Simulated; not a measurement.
SiC under load (space group F-43m), PBE with spin-orbit coupling, rigid bands. Condition of this run: hydrostatic pressure of 10 GPa (compression positive) (the target of the relaxation). Band gap 1.32 eV, N_c = 1.45e19 cm⁻³ and N_v = 1.48e20 cm⁻³ at 300 K, conductivity masses of 0.296 mₑ (electrons) and 0.712 mₑ (holes). Take k_BT = 0.02585 eV.

### Question
What built-in voltage has an abrupt junction with N_A = 1e16 and N_D = 1e17 cm⁻³, all dopants ionised?

### Answer
V_bi = E_g/e − (k_BT/e) ln(N_c N_v/(N_A N_D)) = 1.32 − 0.02585 × 14.58 = 0.94 V, for the computed gap.

### Question
What thermal injection velocity √(2k_BT/πm) limits a ballistic channel?

### Answer
9.89e6 cm/s for electrons and 6.38e6 cm/s for holes, a ratio of √(m_h/m_e) = 1.55, for dilute carriers.

### Question
A film of it is 3 nm thick. Estimate the confinement energies in an infinite well.

### Answer
ħ²π²/(2m t²) = 0.376 eV·nm²/(m/mₑ × t²) gives 141 meV for electrons and 58.7 meV for holes, so the gap would widen to about 1.52 eV. Finite barriers and nonparabolic bands lower this, and with several valleys or bands the heaviest mass along the normal sets the lowest level, not this average.

Rigid bands with the computed gap; masses take one relaxation time for all states. Geometry: cell and atoms relaxed with PBEsol.
